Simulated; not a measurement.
C on the B site (broken-bond start) in zinc-blende BN (start: the B site; started 0.95 Å off site, one bond broken; 64-site cell, 2×2×2 shifted sampling). All values below come from PBE, PAW (plane waves to 420 eV). Total energies of the localised charge states, counted from that of charge +1, and their image corrections (point charge with alignment); the host's valence-band maximum lies at 11.049 eV on the cells' energy zero and its gap is 4.46 eV.

```json
[
 {"charge": "+1", "moment (μB)": "not spin-polarised", "E − E(first) (eV)": "0.000", "correction (eV)": "0.370"},
 {"charge": "0", "moment (μB)": "1.0", "E − E(first) (eV)": "15.740", "correction (eV)": "0.006"},
 {"charge": "−1", "moment (μB)": "not spin-polarised", "E − E(first) (eV)": "30.715", "correction (eV)": "0.304"}
]
```

Derive the transition levels above the valence-band maximum and say which of them are thermodynamic.

A level is the Fermi energy at which two charges have equal formation energy: ε(q/q′) = [E(q′) + corr(q′) − E(q) − corr(q)] / (q − q′) − E_VBM.
ε(+1/0) = [(15.740 + 0.006) − (0.000 + 0.370)] / 1 − 11.049 = 4.33 eV
ε(0/−1) = [(30.715 + 0.304) − (15.740 + 0.006)] / 1 − 11.049 = 4.22 eV
Charge 0 lies above the lower envelope where its neighbours cross, so the level that counts is ε(+1/−1) = [(30.715 + 0.304) − (0.000 + 0.370)] / 2 − 11.049 = 4.28 eV.
Thermodynamic levels at least 0.1 eV inside the gap: (+1/−1) at 4.28 eV. Levels hold to tenths of an eV in this cell, so the order of 4.33 and 4.22 eV, and with it whether charge 0 is ever stable, isn't settled here. Only the charges listed were compared. The geometries come from one start.
